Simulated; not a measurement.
NH3 on the 1x1 (100) surface of monoclinic ZrO2 (cut with top plane 2 O), one in a 1x1 cell, started at the site 'top O'

Host crystal: monoclinic ZrO2, with a band gap (PBE, scalar-relativistic without spin-orbit coupling).

Level of theory: r2SCAN, at the PBE geometry (plane waves to 500 eV, PAW).

Model: 28-atom slab, 9.4 Å thick at the start under the adsorbate (thin: gaps and levels are the slab's own), 4x4x1 mesh, Fermi-Dirac 0.01 eV, dipole correction, single point; no symmetry held, on the structure that PBE left; no spin, no spin-orbit, no U, no dispersion correction. At the end it is bonded to Zr. In PBE it is, or lies within 0.03 eV of, the lowest of the starts that converged; the order may differ at this level.

The adsorption energy against NH3(g) at the same level comes out as -1.45 eV and the gap of the slab on its k-mesh is 3.95 eV. The highest filled level below the top vacuum level is 5.52 eV, the change of the step from the bottom to the top vacuum level, against the clean slab is -2.06 eV and the height of the binding atom over the mean of the host atoms within 0.3 Å of the top one is 0.904 Å. The nearest host atoms of the binding atom is Zr at 2.39 Å, O at 2.86 Å, O at 2.95 Å and the caution is the clean host was not checked against rearrangement in a larger or rattled cell. The note is in the relaxation the adsorbate left its starting site by 2.8 Å. The cost is very roughly 5 core-minutes.

A negative adsorption energy means that the adsorbate is more stable on the surface than in its reference.
